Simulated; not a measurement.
# Variants of one calculation on SrHfO3 (I4/mcm, 10 atoms in the cell)

```xyz
10
Lattice="-2.8256 2.8256 4.0776 2.8256 -2.8256 4.0776 2.8256 2.8256 -4.0776" Properties=species:S:1:pos:R:3 pbc="T T T"
Sr     2.8256     0.0000     2.0388
Sr     0.0000     2.8256     2.0388
Hf     0.0000     0.0000     4.0776
Hf     0.0000     0.0000     0.0000
O      1.1213     3.9469     0.0000
O      1.7044    -1.1213     4.0776
O      1.7044     1.1213     0.0000
O      1.1213     1.7044     4.0776
O      0.0000     0.0000     6.1163
O      0.0000     0.0000     2.0388
```

Base run A: PBE0, default PAW files made with PBE, self-consistent single point.

Its settings: basis.ecutwfc = 420 eV; kpoints.mp_grid.grid = 3 3 3; hamiltonian.xc = pbe0; hamiltonian.pseudopotentials = {kind: paw} (the program's default PAW files); scf.occupations.method = fermi_dirac; scf.occupations.width = 0.01 eV.

The starting cell comes from a database of computed structures (which also holds hypothetical and non-ambient phases and stackings), without a prior relaxation at this level. Its lattice was rescaled by a random factor within 2.5 % of one. Spin-orbit coupling is off. In the base run, with a pressure of about 10 GPa the cell is away from its equilibrium volume at this level. The program's pressure includes its estimate of the finite-basis (Pulay) stress.

ΔF is the free energy per atom less that of run A. A dash stands where there is no value to compare (another energy zero or no entropy term, no result, no spin, no clean gap, or a mesh too coarse for one). Total energies depend on the potentials, the functional and any Hubbard or dispersion term, so they are compared only between runs that share all of them.

Runs D sample the zone with one or two k-points, far too few for so small a cell.

Run A gave: pressure (GPa) 10.09; largest force (eV/Å) 0.242; gap on the mesh (eV) 6.599; k-points 6.

Runs:
- B: hamiltonian.xc: pbe0 → pbesol [PBEsol]
- C: hamiltonian.xc: pbe0 → hse06 [HSE06]
- D: kpoints.mp_grid.grid: 3 3 3 → 1 1 1
- E: kpoints.mp_grid.grid: 3 3 3 → 2 2 2
- F: scf.convergence.dr2_threshold: default (1e-07 eV) → 1e-08 eV
- G: scf.mixing.preconditioner: default (the program chose none) → kerker; scf.mixing.q_tf: default → 1.5

### Question
What does run B change against A?

### Answer
The pressure goes from 10.09 to 7.74 GPa, the largest force goes from 0.242 to 0.278 eV/Å and the gap on the mesh goes from 6.599 to 4.111 eV.

### Question
What does run C change against A?

### Answer
The pressure hardly changes (10.09 to 10.07 GPa), the largest force hardly changes (0.242 to 0.239 eV/Å) and the gap on the mesh goes from 6.599 to 5.835 eV.

### Question
What does run E change against A?

### Answer
The free energy rises by 12.9 meV/atom, the pressure goes from 10.09 to 10.45 GPa, the largest force goes from 0.242 to 0.287 eV/Å and the gap on the mesh goes from 6.599 to 6.587 eV.

```tsv
run	ΔF (meV/atom)	pressure (GPa)	largest force (eV/Å)	gap on the mesh (eV)	k-points
A	0.00	10.09	0.242	6.599	6
B	–	7.74	0.278	4.111	6
C	–	10.07	0.239	5.835	6
D	783.5	24.90	2.344	6.266	1
E	12.9	10.45	0.287	6.587	4
F	0.00	10.09	0.242	6.599	6
G	0.00	10.09	0.242	6.599	6
```

Left out of this page: 1 run of the series failed or unconverged.

Keys are those of the program.
